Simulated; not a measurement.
Consider a (001) superlattice of 1 unit cells of PbTiO3 and 3 of NaNbO3 (both in the cubic perovskite type), in-plane lattice that of PbTiO3; the cell holds Pb1O12Ti1Na3Nb3 (PbTiO3 and NaNbO3 held in this type, which need not be the stable form; untilted, as the cell's symmetry holds it, where a distortion can lie lower; relaxed along the stacking axis at fixed in-plane lattice, ending in a polar P4mm state, with Ti and Nb shifted along that axis against the oxygens, which lengthens the period).

Computed with PBE (plane waves to 420 eV, PAW). No spin–orbit coupling; the runs are not spin-polarised; with elements this heavy it can move edges by tenths of an eV. Its k-point mesh 9×9×3, Fermi–Dirac width 0.05 eV.

Q: Predict its period.

A: period: 16.63 Å
in-plane lattice vector: 3.967 Å
